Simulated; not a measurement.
# rock-salt TiN (0 0 1) on zinc-blende AlAs (0 0 1) (film strained to the substrate, started from cuts of the bulks and a machine-learned relaxation; slabs Al6As5 and N12Ti12, which can lie off the formulas)

A periodic stack without vacuum, rock-salt TiN (0 0 1) on zinc-blende AlAs (0 0 1) (film strained to the substrate, started from cuts of the bulks and a machine-learned relaxation; slabs Al6As5 and N12Ti12, which can lie off the formulas): substrate slab Al6As5, film N12Ti12, surface cells [[1, 0], [1, 1]] and [[0, -1], [2, 1]], film strained by -4.6 and -4.6 %, outermost planes Al/Al and NTi/NTi as cut, which need not be the usual terminations and can put a slab off its formula.

The start was prepared with a machine-learned potential, and the result is one local minimum, with the in-plane cell held and forces under 0.04 eV/Å; the film can end far from its bulk form.

These are PBE (plane waves to 420 eV, PAW) values and carry that method's errors. Scalar-relativistic, without spin–orbit coupling; the runs are not spin-polarised; PBE gaps are too small against experiment. Its k-point mesh 8×8×1, Fermi–Dirac width 0.05 eV.

The interface area is 16.4 Å², the period is 29.14 Å and the heights between the nearest atoms of the two slabs at the two interfaces comes out as 1.97 and 1.98 Å. The Al–Ti contacts across the interfaces within 1.22 times the sum of covalent radii is 8, mean 3.03 Å and the Al–N contacts across the interfaces within 1.22 times the sum of covalent radii comes out as 2, mean 2.04 Å. The hole barrier (PBE) is 1.19 eV and the electron barrier (PBE) is 0.32 eV.

```yaml
crystal:
  lattice:
    - [4.05036, -0.00027, -0.05994]
    - [-0.00004, 4.05072, -0.03104]
    - [-1.45714, 0.10024, 29.16082]
  atoms:
    - { symbol: Al, position: [0.12799, 0.02981, 0.13097] }
    - { symbol: Al, position: [0.58490, 0.69518, 0.03906] }
    - { symbol: Al, position: [0.22199, 0.04999, 0.32782] }
    - { symbol: Al, position: [0.67433, 0.54829, 0.22951] }
    - { symbol: Al, position: [0.46217, 0.05568, 0.51827] }
    - { symbol: Al, position: [0.75291, 0.55298, 0.42632] }
    - { symbol: As, position: [0.10463, 0.52907, 0.08126] }
    - { symbol: As, position: [0.19735, 0.54850, 0.27866] }
    - { symbol: As, position: [0.65102, 0.04686, 0.18025] }
    - { symbol: As, position: [0.27715, 0.55444, 0.47601] }
    - { symbol: As, position: [0.74517, 0.05148, 0.37707] }
    - { symbol: N, position: [0.91221, 0.05989, 0.66671] }
    - { symbol: N, position: [0.41243, 0.55987, 0.66633] }
    - { symbol: N, position: [0.37421, 0.05742, 0.58593] }
    - { symbol: N, position: [0.87985, 0.55771, 0.59212] }
    - { symbol: N, position: [0.98064, 0.06372, 0.81586] }
    - { symbol: N, position: [0.48061, 0.56365, 0.81620] }
    - { symbol: N, position: [0.44517, 0.06193, 0.74030] }
    - { symbol: N, position: [0.94600, 0.56170, 0.74181] }
    - { symbol: N, position: [0.05034, 0.07148, 0.96482] }
    - { symbol: N, position: [0.55345, 0.56911, 0.97102] }
    - { symbol: N, position: [0.51582, 0.06710, 0.89082] }
    - { symbol: N, position: [0.01570, 0.56734, 0.89052] }
    - { symbol: Ti, position: [0.41174, 0.06011, 0.66487] }
    - { symbol: Ti, position: [0.91290, 0.55986, 0.66736] }
    - { symbol: Ti, position: [0.88384, 0.05759, 0.59291] }
    - { symbol: Ti, position: [0.37987, 0.55785, 0.59577] }
    - { symbol: Ti, position: [0.48054, 0.06264, 0.81556] }
    - { symbol: Ti, position: [0.98045, 0.56384, 0.81579] }
    - { symbol: Ti, position: [0.94554, 0.06190, 0.74235] }
    - { symbol: Ti, position: [0.44569, 0.56175, 0.74050] }
    - { symbol: Ti, position: [0.55043, 0.07507, 0.96438] }
    - { symbol: Ti, position: [0.04894, 0.56966, 0.96159] }
    - { symbol: Ti, position: [0.01538, 0.06715, 0.88971] }
    - { symbol: Ti, position: [0.51633, 0.56680, 0.89232] }
```
